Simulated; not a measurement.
# Pulling apart rock-salt ZrN on a (100) plane

A periodic column of 12 atoms of rock-salt ZrN on a (100) plane, 13.8 Å high with a cross-section of 10.56 Å², is opened rigidly by δ between two planes (NZr and NZr) that lie 2.30 Å apart in the crystal; no atom relaxes. E is the energy per area over the closed crystal. It reaches 3.15 J/m² at δ = 3.5 Å and 3.285 J/m² at 7 Å, which is taken as W, the work of separation into unrelaxed faces. Rose's binding relation, made for metals, has E = W·[1 - (1 + t)·exp(-t)] with t = δ/λ, so each row gives a t, and t should be a line through zero in δ. At large t a small error in W moves t much: 1 % in W is about 0.05 at t = 3. Calculation: PBE (plane waves to 420 eV, PAW). All rows share a 13×13×3 k mesh and Fermi-Dirac smearing of 0.1 eV (energies taken to zero smearing), without spin polarisation or spin-orbit coupling.

| δ (Å) | t | E (J/m²) |
|---|---|---|
| 0.30 | 0.69 | 0.503 |
| 0.45 | 1.04 | 0.914 |
| 0.60 | 1.38 | 1.321 |
| 0.80 | 1.84 | 1.802 |
| 1.00 | 2.28 | 2.184 |
| 1.70 | ? | ? |

Q: Fit t against δ with a straight line, and predict the withheld value at δ = 1.70.

A: With u = δ - 0.63, the rows have u = -0.33000, -0.18000, -0.03000, 0.17000, 0.37000. Means: u 0, t 1.446. About the means, the sum of products is 0.70010 and the sum of squares of u is 0.30800; the slope is their ratio. Least squares gives t = 1.446 + 2.273·u. Residuals (row less fit): -0.006, 0.003, 0.002, 0.008, -0.007; standard error 0.007 (degrees of freedom: 3). The slope gives λ = 0.44 Å, and the line's value at δ = 0 is 0.01, where the relation has zero. The relation's largest opening stress is W/(e·λ) = 3.285/(2.718 × 0.44) × 10 = 27 GPa; the steepest step between computed openings has 27 GPa. At the withheld row, u = 1.07000, so t = 1.446 + 2.273 × 1.07000 = 3.878. The calculation gives 3.40, 0.478 below the prediction (17.6 % of the range of t in the table). The row lies outside the fitted rows, so this is an extrapolation.

 Openings of 0.15, 1.3, 2.2 and 2.8 Å were run too and aren't shown. Only series are tabulated where E rises all the way to W of 0.6 J/m² or more and the shown t lie near a line through zero, so the table doesn't show how often the relation holds.

In energy, the predicted t means E = 3.285 × [1 - (1 + 3.88)·exp(-3.88)] = 2.95 J/m², against 2.80 J/m² from the run.

Each row is one calculation, so residuals can be the form's limits or numerical noise.
